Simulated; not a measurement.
Start of a relaxation of (Ru,Co) alloy cell Co7Ru (hexagonal close-packed start) (started ferromagnetic), prepared with a machine-learned potential:

```yaml
crystal:
  lattice:
    - [1.26260, -6.55647, -4.07720]
    - [-1.25837, 6.55386, -4.07171]
    - [6.31060, 2.18834, 4.07189]
  atoms:
    - { symbol: Co, position: [0.54159, 0.37078, 0.17325], spin: 1.7 }
    - { symbol: Co, position: [0.29714, 0.50233, 0.04684], spin: 1.7 }
    - { symbol: Co, position: [0.78956, 0.99521, 0.03927], spin: 1.7 }
    - { symbol: Co, position: [0.29861, 0.00683, 0.54268], spin: 1.7 }
    - { symbol: Co, position: [0.54104, 0.62483, 0.41377], spin: 1.7 }
    - { symbol: Co, position: [0.03514, 0.11812, 0.40725], spin: 1.7 }
    - { symbol: Co, position: [0.30304, 0.75258, 0.29905], spin: 1.7 }
    - { symbol: Co, position: [0.79332, 0.24765, 0.29277], spin: 1.7 }
    - { symbol: Co, position: [0.04761, 0.88603, 0.17067], spin: 1.7 }
    - { symbol: Co, position: [0.54742, 0.12356, 0.92137], spin: 1.7 }
    - { symbol: Ru, position: [0.27607, 0.24280, 0.78222] }
    - { symbol: Co, position: [0.53703, 0.87277, 0.66435], spin: 1.7 }
    - { symbol: Co, position: [0.03692, 0.37860, 0.65818], spin: 1.7 }
    - { symbol: Co, position: [0.78481, 0.49492, 0.54080], spin: 1.7 }
    - { symbol: Ru, position: [0.04873, 0.62497, 0.91978] }
    - { symbol: Co, position: [0.78576, 0.75495, 0.78616], spin: 1.7 }
    - { symbol: Co, position: [0.45991, 0.12115, 0.33330], spin: 1.7 }
    - { symbol: Co, position: [0.20907, 0.24921, 0.20571], spin: 1.7 }
    - { symbol: Co, position: [0.70348, 0.75039, 0.20815], spin: 1.7 }
    - { symbol: Co, position: [0.21544, 0.76173, 0.71422], spin: 1.7 }
    - { symbol: Co, position: [0.45582, 0.37471, 0.57281], spin: 1.7 }
    - { symbol: Co, position: [0.94883, 0.86706, 0.58172], spin: 1.7 }
    - { symbol: Co, position: [0.21253, 0.49493, 0.46029], spin: 1.7 }
    - { symbol: Co, position: [0.71549, 0.00288, 0.46327], spin: 1.7 }
    - { symbol: Ru, position: [0.96956, 0.63086, 0.34256] }
    - { symbol: Co, position: [0.46813, 0.88088, 0.09068], spin: 1.7 }
    - { symbol: Co, position: [0.20700, 0.00087, 0.95942], spin: 1.7 }
    - { symbol: Co, position: [0.44975, 0.63030, 0.83126], spin: 1.7 }
    - { symbol: Co, position: [0.95241, 0.12777, 0.83418], spin: 1.7 }
    - { symbol: Co, position: [0.70411, 0.24201, 0.70442], spin: 1.7 }
    - { symbol: Co, position: [0.96298, 0.36659, 0.08698], spin: 1.7 }
    - { symbol: Ru, position: [0.70168, 0.50175, 0.95261] }
```

Computed with PBE (plane waves to 420 eV, PAW). Scalar-relativistic, without spin–orbit coupling. Its k-point mesh 5×5×5, Fermi–Dirac width 0.05 eV.

Held fixed: nothing of the cell; free forces relaxed under 0.03 eV/Å.

Problem. What does it relax into, and how much energy is released?

Solution. The energy falls by 0.136 eV, and the end has space group P1.

```yaml
crystal:
  lattice:
    - [1.26106, -6.55915, -4.05907]
    - [-1.26148, 6.56481, -4.06834]
    - [6.32590, 2.18822, 4.06253]
  atoms:
    - { symbol: Co, position: [0.53884, 0.37255, 0.17234], spin: 1.7 }
    - { symbol: Co, position: [0.29471, 0.50131, 0.04469], spin: 1.7 }
    - { symbol: Co, position: [0.79111, 0.99795, 0.04066], spin: 1.7 }
    - { symbol: Co, position: [0.29476, 0.00241, 0.54193], spin: 1.7 }
    - { symbol: Co, position: [0.54240, 0.62639, 0.41621], spin: 1.7 }
    - { symbol: Co, position: [0.03728, 0.12223, 0.41050], spin: 1.7 }
    - { symbol: Co, position: [0.29875, 0.75195, 0.29605], spin: 1.7 }
    - { symbol: Co, position: [0.79087, 0.24606, 0.29160], spin: 1.7 }
    - { symbol: Co, position: [0.04609, 0.88464, 0.17044], spin: 1.7 }
    - { symbol: Co, position: [0.54411, 0.11937, 0.91915], spin: 1.7 }
    - { symbol: Ru, position: [0.28776, 0.24913, 0.78648] }
    - { symbol: Co, position: [0.54024, 0.87394, 0.66515], spin: 1.7 }
    - { symbol: Co, position: [0.03830, 0.37418, 0.66217], spin: 1.7 }
    - { symbol: Co, position: [0.78934, 0.49761, 0.54127], spin: 1.7 }
    - { symbol: Ru, position: [0.04355, 0.62359, 0.91723] }
    - { symbol: Co, position: [0.78835, 0.75431, 0.78777], spin: 1.7 }
    - { symbol: Co, position: [0.45835, 0.12292, 0.33258], spin: 1.7 }
    - { symbol: Co, position: [0.20787, 0.25058, 0.20711], spin: 1.7 }
    - { symbol: Co, position: [0.70482, 0.75444, 0.21029], spin: 1.7 }
    - { symbol: Co, position: [0.21312, 0.75466, 0.71104], spin: 1.7 }
    - { symbol: Co, position: [0.45686, 0.37474, 0.57331], spin: 1.7 }
    - { symbol: Co, position: [0.95558, 0.87291, 0.58381], spin: 1.7 }
    - { symbol: Co, position: [0.21096, 0.49760, 0.45981], spin: 1.7 }
    - { symbol: Co, position: [0.71106, 0.00126, 0.46119], spin: 1.7 }
    - { symbol: Ru, position: [0.96088, 0.62656, 0.33551] }
    - { symbol: Co, position: [0.46333, 0.87814, 0.08774], spin: 1.7 }
    - { symbol: Co, position: [0.20828, 0.00121, 0.95978], spin: 1.7 }
    - { symbol: Co, position: [0.45540, 0.63052, 0.83226], spin: 1.7 }
    - { symbol: Co, position: [0.95498, 0.12525, 0.83433], spin: 1.7 }
    - { symbol: Co, position: [0.70332, 0.24182, 0.70309], spin: 1.7 }
    - { symbol: Co, position: [0.96166, 0.36858, 0.08508], spin: 1.7 }
    - { symbol: Ru, position: [0.70704, 0.50120, 0.95943] }
```
